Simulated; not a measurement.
## ZnSe with two functionals, tensor shear ε_yz = +2.84 %

Base system: ZnSe in the zinc blende structure (space group F-43m, No. 216; a = 5.733 Å). Axes: x, y, z lie along the cube axes.

(Cell as relaxed with PBE.)

Levels (PAW): PBE (420 eV, no SOC); r2SCAN (500 eV, spin-orbit coupling left out).

Each level relaxes its own structure.

| base | PBE | r2SCAN |
|---|---|---|
| volume per atom | 23.55 Å³ | 22.73 Å³ |
| lattice parameter a | 5.733 Å | 5.665 Å |
| band gap | 1.15 eV | 1.87 eV |

Now apply this change: tensor shear ε_yz = +2.84 % (engineering shear γ = 0.0568); the atoms relax in the strained cell.

| quantity | PBE | r2SCAN |
|---|---|---|
| energy relative to the base (free energy F) | +8.8 meV/atom | ___ |
| shift of the gap caused by the change | -0.19 eV | ___ |
| valley order (the lowest conduction-band minima on the path, energy above the VBM, named in the base's zone) | Γ 0.97 eV; L along [1-11] 2.12 eV | ___ |
| shortest interatomic distance | 2.467 Å | ___ |
| stress (xx, yy, zz, yz, xz, xy; compression positive) | (-0.01, 0.07, 0.07, -2.11, 0.00, 0.00) GPa | ___ |

**Question.** Given the PBE results, estimate those of r2SCAN.

**Answer.** 
- energy relative to the base (free energy F), r2SCAN: +9.5 meV/atom
- shift of the gap caused by the change, r2SCAN: -0.22 eV
- valley order (the lowest conduction-band minima on the path, energy above the VBM, named in the base's zone), r2SCAN: Γ 1.65 eV; L along [1-11] 2.65 eV; X along [100] 2.89 eV; L along [111] 3.10 eV
- shortest interatomic distance, r2SCAN: 2.440 Å
- stress (xx, yy, zz, yz, xz, xy; compression positive), r2SCAN: (-0.03, 0.07, 0.07, -2.36, 0.00, 0.00) GPa

PBE's energy relative to the base lies 0.7 meV/atom below r2SCAN's; PBE's shift of the gap caused by the change lies 0.03 eV above r2SCAN's; they order the valleys differently; PBE's shortest interatomic distance lies 0.027 Å above r2SCAN's (1.1 %). Neither level is exact; r2SCAN is the comparison here, not a measurement.

Whether these cells are dynamically stable was not tested.
